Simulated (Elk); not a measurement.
# Several settings converged on As (R-3m, 2 atoms in the cell)

```yaml
crystal:
  lattice:
    - [3.69877, -1.88940, 0.00000]
    - [3.69877, 1.88940, 0.00000]
    - [2.73362, 0.00000, 3.12698]
  atoms:
    - { symbol: As, position: [0.23172, 0.23172, 0.23172] }
    - { symbol: As, position: [0.77300, 0.77300, 0.77300] }
```

Base method: Elk with PBE, all-electron FP-LAPW, Elk's shipped species files, LAPW+lo basis.

Base settings: xctype = 20; rgkmax = 7.5; stype = 3; swidth = 0.00367493 Ha; ngridk = 5 5 5; gmaxvr = 16 1/bohr; nxoapwlo = 1.

Core times come from one kind of shared machine, to one figure; runs under 30 s give none.

**Shifted k-point meshes**

In this ladder: vkloff = 0.5 0.5 0.5.

Only quantities that move along the ladder and can be compared are tabulated.

| ngridk | free energy less the last step's (meV/atom) | core time / last (rough) |
|---|---|---|
| 2 2 2 | -27.78 | – |
| 4 4 4 | -19.18 | – |
| 6 6 6 | -14.13 | – |
| 8 8 8 | -6.92 | – |
| 10 10 10 | -2.87 | 0.2 |
| 12 12 12 | -1.04 | 0.2 |
| 15 15 15 | -0.06 | 0.6 |
| 18 18 18 | 0.09 | 1.0 |
| 20 20 20 | 0.00 | 1 |

Coarsest ngridk that holds the free energy within 0.5 meV/atom of the last step, with all finer ones: 15 15 15; the step before is off by 1.0 meV/atom.

**The k-point mesh at a smearing width of 0.3 eV**

In this ladder: swidth = 0.0110248 Ha.

Only quantities that move along the ladder and can be compared are tabulated.

| ngridk | free energy less the last step's (meV/atom) | core time / last (rough) |
|---|---|---|
| 4 4 4 | -30.26 | – |
| 5 5 5 | -21.27 | – |
| 7 7 7 | -6.55 | – |
| 10 10 10 | -0.78 | 0.2 |
| 12 12 12 | -0.22 | 0.4 |
| 14 14 14 | -0.04 | 0.6 |
| 17 17 17 | -0.09 | 1 |
| 20 20 20 | 0.00 | 1 |

Coarsest ngridk that holds the free energy within 5 meV/atom of the last step, with all finer ones: 10 10 10, at about 0.2 of the last step's time; the step before is off by 6.5 meV/atom.

**The width of Methfessel-Paxton smearing**

In this ladder: stype = 1; ngridk = 8 8 8.

Narrow widths need finer meshes than wide ones, so the last steps can hold mesh noise.

Only quantities that move along the ladder and can be compared are tabulated; pressure and forces are left out, as mesh noise rules them at narrow widths.

| swidth | total energy (no entropy term) less the last step's (meV/atom) |
|---|---|
| 0.0367493 Ha | -31.59 |
| 0.0183747 Ha | -6.08 |
| 0.0110248 Ha | -0.67 |
| 0.00734986 Ha | -0.14 |
| 0.00367493 Ha | -0.05 |
| 0.00183747 Ha | 0.00 |

Widest swidth that holds the total energy (no entropy term) within 1 meV/atom of the last step, with all finer ones: 0.0110248 Ha; the step before is off by 6.1 meV/atom.

On the base run: the starting cell has typed, rounded lattice constants, without a prior relaxation at this level. Its lattice was rescaled by up to half a per cent. One atom was moved a little off its site on purpose. Values depend on the basis (sphere radii, cutoffs, local orbitals), which need not be converged. Without a gap this mesh is coarse (it stands for a supercell whose shortest vector is 19 Å).

Left out of this page: 2 runs of the series outside the window shown, repeating another row's setting, or not comparable.
